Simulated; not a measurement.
Start of a relaxation of beta Si3N4 (0 0 1) on zinc-blende GaSb (1 1 1) (film strained to the substrate, started from cuts of the bulks and a machine-learned relaxation), prepared with a machine-learned potential:

```yaml
crystal:
  lattice:
    - [7.60887, 0.00000, -0.00257]
    - [-3.80443, 6.58947, 0.02545]
    - [2.21033, -2.28238, 26.74693]
  atoms:
    - { symbol: Ga, position: [0.40489, 0.68703, 0.03751] }
    - { symbol: Ga, position: [0.76957, 0.39648, 0.03998] }
    - { symbol: Ga, position: [0.05376, 0.04904, 0.04087] }
    - { symbol: Ga, position: [0.34673, 0.32663, 0.17414] }
    - { symbol: Ga, position: [0.67678, 0.99297, 0.17484] }
    - { symbol: Ga, position: [0.01448, 0.66061, 0.17379] }
    - { symbol: Ga, position: [0.31728, 0.03006, 0.30931] }
    - { symbol: Ga, position: [0.64381, 0.69019, 0.30793] }
    - { symbol: Ga, position: [0.98559, 0.35806, 0.30813] }
    - { symbol: Ga, position: [0.35153, 0.79617, 0.44123] }
    - { symbol: Ga, position: [0.69653, 0.45797, 0.44040] }
    - { symbol: Ga, position: [0.01206, 0.11276, 0.43997] }
    - { symbol: Sb, position: [0.40552, 0.37687, 0.07401] }
    - { symbol: Sb, position: [0.71667, 0.04490, 0.07535] }
    - { symbol: Sb, position: [0.07828, 0.72985, 0.07474] }
    - { symbol: Sb, position: [0.33876, 0.00321, 0.20919] }
    - { symbol: Sb, position: [0.67396, 0.66964, 0.20777] }
    - { symbol: Sb, position: [0.00735, 0.33623, 0.20778] }
    - { symbol: Sb, position: [0.31075, 0.70751, 0.34155] }
    - { symbol: Sb, position: [0.65150, 0.37385, 0.34075] }
    - { symbol: Sb, position: [0.97672, 0.03360, 0.34091] }
    - { symbol: Sb, position: [0.35458, 0.46843, 0.46962] }
    - { symbol: Sb, position: [0.68453, 0.13833, 0.47673] }
    - { symbol: Sb, position: [0.01991, 0.81080, 0.48306] }
    - { symbol: Si, position: [0.23368, 0.79967, 0.62611] }
    - { symbol: Si, position: [0.04328, 0.99894, 0.57520] }
    - { symbol: Si, position: [0.64778, 0.84750, 0.62668] }
    - { symbol: Si, position: [0.42674, 0.41233, 0.57798] }
    - { symbol: Si, position: [0.02722, 0.39007, 0.57841] }
    - { symbol: Si, position: [0.60329, 0.21717, 0.62639] }
    - { symbol: N, position: [0.49465, 0.95605, 0.62660] }
    - { symbol: N, position: [0.16619, 0.26341, 0.56903] }
    - { symbol: N, position: [0.12873, 0.95933, 0.62888] }
    - { symbol: N, position: [0.79346, 0.88615, 0.57409] }
    - { symbol: N, position: [0.48386, 0.58508, 0.63011] }
    - { symbol: N, position: [0.55449, 0.28822, 0.57394] }
    - { symbol: N, position: [0.15668, 0.63735, 0.57374] }
    - { symbol: N, position: [0.86558, 0.31806, 0.63032] }
    - { symbol: Si, position: [0.22120, 0.83789, 0.73746] }
    - { symbol: Si, position: [0.04632, 0.04356, 0.68381] }
    - { symbol: Si, position: [0.63646, 0.88432, 0.73769] }
    - { symbol: Si, position: [0.41698, 0.46101, 0.68475] }
    - { symbol: Si, position: [0.00265, 0.41598, 0.68477] }
    - { symbol: Si, position: [0.59058, 0.25358, 0.73745] }
    - { symbol: N, position: [0.48266, 0.99239, 0.73819] }
    - { symbol: N, position: [0.15530, 0.30623, 0.68419] }
    - { symbol: N, position: [0.10938, 0.98934, 0.73899] }
    - { symbol: N, position: [0.78368, 0.92917, 0.68304] }
    - { symbol: N, position: [0.48410, 0.62234, 0.73941] }
    - { symbol: N, position: [0.53374, 0.31447, 0.68302] }
    - { symbol: N, position: [0.15019, 0.67782, 0.68300] }
    - { symbol: N, position: [0.85251, 0.36434, 0.73930] }
    - { symbol: Si, position: [0.20583, 0.87175, 0.84687] }
    - { symbol: Si, position: [0.03458, 0.08126, 0.79372] }
    - { symbol: Si, position: [0.62169, 0.91819, 0.84702] }
    - { symbol: Si, position: [0.40336, 0.49701, 0.79378] }
    - { symbol: Si, position: [0.98832, 0.45035, 0.79377] }
    - { symbol: Si, position: [0.57638, 0.28779, 0.84653] }
    - { symbol: N, position: [0.46741, 0.02679, 0.84925] }
    - { symbol: N, position: [0.14194, 0.34333, 0.79559] }
    - { symbol: N, position: [0.09268, 0.02200, 0.84919] }
    - { symbol: N, position: [0.77212, 0.96980, 0.79310] }
    - { symbol: N, position: [0.47172, 0.65663, 0.84926] }
    - { symbol: N, position: [0.51525, 0.34616, 0.79275] }
    - { symbol: N, position: [0.13916, 0.71240, 0.79268] }
    - { symbol: N, position: [0.83803, 0.40069, 0.84888] }
    - { symbol: Si, position: [0.18913, 0.90871, 0.95456] }
    - { symbol: Si, position: [0.01955, 0.11404, 0.90523] }
    - { symbol: Si, position: [0.59968, 0.94554, 0.95534] }
    - { symbol: Si, position: [0.38704, 0.53220, 0.90467] }
    - { symbol: Si, position: [0.96954, 0.48059, 0.90496] }
    - { symbol: Si, position: [0.56451, 0.31769, 0.95400] }
    - { symbol: N, position: [0.44834, 0.05913, 0.96161] }
    - { symbol: N, position: [0.12577, 0.37638, 0.90740] }
    - { symbol: N, position: [0.06735, 0.04077, 0.95912] }
    - { symbol: N, position: [0.75715, 0.00991, 0.90225] }
    - { symbol: N, position: [0.46297, 0.69396, 0.95898] }
    - { symbol: N, position: [0.49289, 0.37396, 0.90146] }
    - { symbol: N, position: [0.12893, 0.74260, 0.90153] }
    - { symbol: N, position: [0.81526, 0.43205, 0.95860] }
```

Computed with PBE (plane waves to 420 eV, PAW). Scalar-relativistic, without spin–orbit coupling; the runs are not spin-polarised. Its k-point mesh 4×4×1, Fermi–Dirac width 0.05 eV.

Held fixed: cell quantities a, b, gamma; free forces relaxed under 0.04 eV/Å.

What does it relax into, and how much energy is released?

The energy falls by 4.538 eV, and the end has space group P1.

```yaml
crystal:
  lattice:
    - [7.60805, 0.00046, -0.11172]
    - [-3.80397, 6.58921, 0.08754]
    - [1.82594, -2.24829, 25.78428]
  atoms:
    - { symbol: Ga, position: [0.32033, 0.59916, 0.03328] }
    - { symbol: Ga, position: [0.88961, 0.39119, 0.03322] }
    - { symbol: Ga, position: [0.09420, 0.16671, 0.03318] }
    - { symbol: Ga, position: [0.44071, 0.42750, 0.17021] }
    - { symbol: Ga, position: [0.76193, 0.09287, 0.17043] }
    - { symbol: Ga, position: [0.10488, 0.77356, 0.16989] }
    - { symbol: Ga, position: [0.43068, 0.14091, 0.30976] }
    - { symbol: Ga, position: [0.76440, 0.80565, 0.30895] }
    - { symbol: Ga, position: [0.10630, 0.48272, 0.30529] }
    - { symbol: Ga, position: [0.43048, 0.86814, 0.45042] }
    - { symbol: Ga, position: [0.75687, 0.52342, 0.44447] }
    - { symbol: Ga, position: [0.17702, 0.19331, 0.44016] }
    - { symbol: Sb, position: [0.47871, 0.39112, 0.06390] }
    - { symbol: Sb, position: [0.71613, 0.01605, 0.06405] }
    - { symbol: Sb, position: [0.10277, 0.77855, 0.06378] }
    - { symbol: Sb, position: [0.43492, 0.10833, 0.20557] }
    - { symbol: Sb, position: [0.76682, 0.77412, 0.20405] }
    - { symbol: Sb, position: [0.10291, 0.44294, 0.19859] }
    - { symbol: Sb, position: [0.43588, 0.82407, 0.34505] }
    - { symbol: Sb, position: [0.76728, 0.48234, 0.34134] }
    - { symbol: Sb, position: [0.09405, 0.15618, 0.33964] }
    - { symbol: Sb, position: [0.45090, 0.56282, 0.48364] }
    - { symbol: Sb, position: [0.68121, 0.22193, 0.50375] }
    - { symbol: Sb, position: [0.08750, 0.84598, 0.48173] }
    - { symbol: Si, position: [0.18438, 0.75835, 0.62127] }
    - { symbol: Si, position: [0.99422, 0.96711, 0.57011] }
    - { symbol: Si, position: [0.60630, 0.81561, 0.62132] }
    - { symbol: Si, position: [0.37687, 0.39164, 0.56863] }
    - { symbol: Si, position: [0.97001, 0.35007, 0.57178] }
    - { symbol: Si, position: [0.55203, 0.17894, 0.62348] }
    - { symbol: N, position: [0.44655, 0.91874, 0.62160] }
    - { symbol: N, position: [0.11450, 0.22947, 0.56280] }
    - { symbol: N, position: [0.08636, 0.92447, 0.62477] }
    - { symbol: N, position: [0.74413, 0.85959, 0.56618] }
    - { symbol: N, position: [0.44487, 0.55196, 0.62495] }
    - { symbol: N, position: [0.50054, 0.25059, 0.56556] }
    - { symbol: N, position: [0.11213, 0.59856, 0.56675] }
    - { symbol: N, position: [0.81295, 0.28223, 0.62641] }
    - { symbol: Si, position: [0.18284, 0.79957, 0.73735] }
    - { symbol: Si, position: [0.00676, 0.00907, 0.68114] }
    - { symbol: Si, position: [0.60169, 0.85291, 0.73719] }
    - { symbol: Si, position: [0.37256, 0.42858, 0.68149] }
    - { symbol: Si, position: [0.95604, 0.37798, 0.68230] }
    - { symbol: Si, position: [0.54704, 0.21777, 0.73759] }
    - { symbol: N, position: [0.44419, 0.95726, 0.73822] }
    - { symbol: N, position: [0.11144, 0.27135, 0.68160] }
    - { symbol: N, position: [0.07567, 0.95525, 0.73840] }
    - { symbol: N, position: [0.74419, 0.89895, 0.68068] }
    - { symbol: N, position: [0.44584, 0.59065, 0.73842] }
    - { symbol: N, position: [0.48213, 0.27502, 0.68067] }
    - { symbol: N, position: [0.10919, 0.63958, 0.68102] }
    - { symbol: N, position: [0.80946, 0.32660, 0.73897] }
    - { symbol: Si, position: [0.17926, 0.83705, 0.85131] }
    - { symbol: Si, position: [0.00523, 0.04776, 0.79484] }
    - { symbol: Si, position: [0.59799, 0.88975, 0.85121] }
    - { symbol: Si, position: [0.36954, 0.46664, 0.79501] }
    - { symbol: Si, position: [0.95118, 0.41319, 0.79530] }
    - { symbol: Si, position: [0.54466, 0.25571, 0.85139] }
    - { symbol: N, position: [0.44076, 0.99484, 0.85317] }
    - { symbol: N, position: [0.10836, 0.30946, 0.79629] }
    - { symbol: N, position: [0.07151, 0.99184, 0.85208] }
    - { symbol: N, position: [0.74265, 0.93979, 0.79479] }
    - { symbol: N, position: [0.44322, 0.62773, 0.85213] }
    - { symbol: N, position: [0.47695, 0.31143, 0.79492] }
    - { symbol: N, position: [0.10662, 0.67551, 0.79500] }
    - { symbol: N, position: [0.80695, 0.36412, 0.85235] }
    - { symbol: Si, position: [0.17657, 0.87763, 0.96373] }
    - { symbol: Si, position: [0.00377, 0.08579, 0.90929] }
    - { symbol: Si, position: [0.59134, 0.92284, 0.96376] }
    - { symbol: Si, position: [0.36613, 0.50504, 0.90943] }
    - { symbol: Si, position: [0.94709, 0.44850, 0.90951] }
    - { symbol: Si, position: [0.54550, 0.29189, 0.96382] }
    - { symbol: N, position: [0.43766, 0.03206, 0.96789] }
    - { symbol: N, position: [0.10550, 0.34721, 0.91197] }
    - { symbol: N, position: [0.07529, 0.03139, 0.96461] }
    - { symbol: N, position: [0.74134, 0.97838, 0.90849] }
    - { symbol: N, position: [0.43704, 0.66829, 0.96474] }
    - { symbol: N, position: [0.47306, 0.34921, 0.90869] }
    - { symbol: N, position: [0.10280, 0.71064, 0.90866] }
    - { symbol: N, position: [0.80022, 0.39354, 0.96482] }
```
